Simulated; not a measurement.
# MoS2, response to strain

Take MoS2 in the 3R-MoS2 type structure (space group R3m, No. 160; layered, stacked along the Cartesian z axis) as the base.

```yaml
crystal:
  lattice:
    - [1.57661, 0.91026, 5.99789]
    - [-1.57661, 0.91026, 5.99789]
    - [0.00000, -1.82051, 5.99789]
  atoms:
    - { symbol: Mo, position: [0.00002, 0.00002, 0.00002] }
    - { symbol: S, position: [0.75353, 0.75353, 0.75353] }
    - { symbol: S, position: [0.57975, 0.57975, 0.57975] }
```

Cartesian axes are those of the cell as printed.

Strains are applied to the cell and any free atomic positions relax; under biaxial strain the out-of-plane vector relaxes too.

The values are results of PBE-D3(BJ) (PAW; 420 eV plane waves; spin-orbit coupling left out), earlier PAW set, not measurements.

Candidates:
(a) biaxial strain −3.39 %, plane normal [001], relaxed out of plane
(b) uniaxial strain ε_yy = +5.69 %
(c) isotropic strain +4.45 %
(d) isotropic strain −4.11 %
(e) uniaxial strain ε_zz = −0.23 %

Base values:

- Smallest direct gap = 1.77 eV

Question: Order them by smallest direct gap, highest first.

Answer: (a) biaxial strain −3.39 %, plane normal [001], relaxed out of plane (2.03 eV), (d) isotropic strain −4.11 % (1.89 eV), (e) uniaxial strain ε_zz = −0.23 % (1.76 eV), (b) uniaxial strain ε_yy = +5.69 % (1.45 eV), (c) isotropic strain +4.45 % (1.34 eV)

Stability against distortions was not tested.
